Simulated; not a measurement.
A computed series for GeS: carrier doping

The parent structure is GeS (space group Pnma, No. 62; a = 10.097 Å, b = 3.644 Å, c = 4.019 Å; layered, stacked along the Cartesian x axis).

Carriers are added at fixed cell with a uniform background; the Fermi–Dirac width is that of 300 K.

Calculations: plane-wave PAW DFT at the PBEsol-D3(BJ) level (unnamed code 420 eV), spin-orbit coupling left out.

Notes on the quantities. Fermi level from band edge: Fermi level relative to the doped band's edge (positive inside the band; to 0.05 eV).

```json
[
 {"variant": "undoped", "largest internal atomic displacement": "–", "Fermi level from band edge": "–", "gap between the host's bands": "0.56 eV"},
 {"variant": "electrons 2.0×10^21 cm⁻³", "largest internal atomic displacement": "0.015 Å", "Fermi level from band edge": "+0.60 eV", "gap between the host's bands": "0.51 eV"},
 {"variant": "electrons 5.0×10^21 cm⁻³", "largest internal atomic displacement": "0.040 Å", "Fermi level from band edge": "+0.80 eV", "gap between the host's bands": "0.41 eV"},
 {"variant": "electrons 7.0×10^21 cm⁻³", "largest internal atomic displacement": "0.071 Å", "Fermi level from band edge": "+0.90 eV", "gap between the host's bands": "0.33 eV"},
 {"variant": "electrons 1.0×10^22 cm⁻³", "largest internal atomic displacement": "0.127 Å", "Fermi level from band edge": "+0.95 eV", "gap between the host's bands": "0.14 eV"},
 {"variant": "holes 2.0×10^21 cm⁻³", "largest internal atomic displacement": "___", "Fermi level from band edge": "___", "gap between the host's bands": "___"},
 {"variant": "holes 5.0×10^21 cm⁻³", "largest internal atomic displacement": "0.018 Å", "Fermi level from band edge": "+0.50 eV", "gap between the host's bands": "0.66 eV"},
 {"variant": "holes 7.0×10^21 cm⁻³", "largest internal atomic displacement": "0.036 Å", "Fermi level from band edge": "+0.55 eV", "gap between the host's bands": "0.69 eV"},
 {"variant": "holes 1.0×10^22 cm⁻³", "largest internal atomic displacement": "0.052 Å", "Fermi level from band edge": "+0.60 eV", "gap between the host's bands": "0.75 eV"}
]
```

Question: Some entries are withheld; estimate them.

Answer: 
- holes 2.0×10^21 cm⁻³, largest internal atomic displacement: 0.022 Å
- holes 2.0×10^21 cm⁻³, Fermi level from band edge: +0.45 eV
- holes 2.0×10^21 cm⁻³, gap between the host's bands: 0.59 eV

Carriers are added with a uniform compensating background; total energy and stress of such cells depend on the potential's zero and are not compared; many-body gap narrowing is missing at this level. Whether these cells are dynamically stable was not tested. The D3 term's C6 switches between coordination references near this geometry, which can add small steps to energies.
